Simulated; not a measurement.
A structure of rock-salt TaN (1 1 1) on 3C silicon carbide (1 1 1) (film strained to the substrate, started from cuts of the bulks and a machine-learned relaxation) off equilibrium:

```
CELL_PARAMETERS angstrom
      3.09713     0.00000    -0.00117
      1.54856     2.68219     0.00914
     -0.01065     0.99388    26.43560
ATOMIC_POSITIONS crystal
  C  0.99401 0.52215 0.02507
  C  0.33419 0.81523 0.12131
  C  0.67509 0.11247 0.21681
  C  0.02296 0.40911 0.31246
  C  0.38371 0.69776 0.40845
  C  0.75611 0.97459 0.50426
  Si 0.99634 0.49232 0.09554
  Si 0.33752 0.78862 0.19246
  Si 0.68448 0.08563 0.28839
  Si 0.04412 0.37507 0.38406
  Si 0.41365 0.65622 0.47910
  Si 0.71324 0.04558 0.57363
  N  0.96700 0.70679 0.63294
  N  0.32547 0.99965 0.72879
  N  0.69070 0.28726 0.82776
  N  0.02631 0.58555 0.92484
  Ta 0.62710 0.34468 0.67925
  Ta 0.03167 0.62859 0.77776
  Ta 0.39266 0.92553 0.87782
  Ta 0.65873 0.21418 0.98177
```

Calculation: PBE (plane waves to 420 eV, PAW). Spin–orbit coupling is left out; the runs are not spin-polarised. Its k-point mesh 12×12×1, Fermi–Dirac width 0.05 eV.

Q: What forces act on the atoms (eV/Å, in the order given), and what is the pressure?

A: 
```tsv
atom	Fx	Fy	Fz
C1	0.107	0.179	-0.014
C2	-0.025	0.018	-0.696
C3	0.005	-0.009	0.041
C4	0.041	-0.048	0.162
C5	0.032	-0.057	-0.323
C6	0.084	-0.099	-1.074
Si7	-0.027	0.014	0.619
Si8	0.054	0.007	0.037
Si9	0.049	-0.019	-0.172
Si10	0.017	-0.003	-0.081
Si11	-0.010	0.048	0.613
Si12	0.183	-0.794	-0.540
N13	-0.590	0.281	0.885
N14	-0.261	-0.318	-0.088
N15	0.293	-0.117	0.054
N16	0.195	-0.278	0.063
Ta17	0.658	0.760	0.802
Ta18	-0.298	0.297	0.204
Ta19	-0.592	0.291	-0.330
Ta20	0.084	-0.152	-0.162
```

Pressure: -0.50 GPa.
